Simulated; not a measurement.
Start from PbSe in the rock salt structure (space group Fm-3m, No. 225; a = 6.218 Å).

Computed with PBE, no spin-orbit coupling, earlier PAW set.

Base values:

The band gap is 0.44 eV. The shortest interatomic distance comes out as 3.109 Å.

Now apply this change: Sn takes the place of Pb on all its sites, then cell and atoms are relaxed.

What does the calculation give for the band gap after the change?

The band gap changes from 0.44 eV to zero.

Predict the new shortest interatomic distance.

The shortest interatomic distance decreases by 0.079 Å (3.109 Å → 3.030 Å).

Spin-orbit coupling, missing from the scalar runs, can matter with Pb. No phonon test of stability was made. All final runs are without spin polarisation. Gaps under 0.05 eV, about the width of the smearing, are given as zero. A zero or small gap of SnSe can be the functional's error rather than a property of the material.
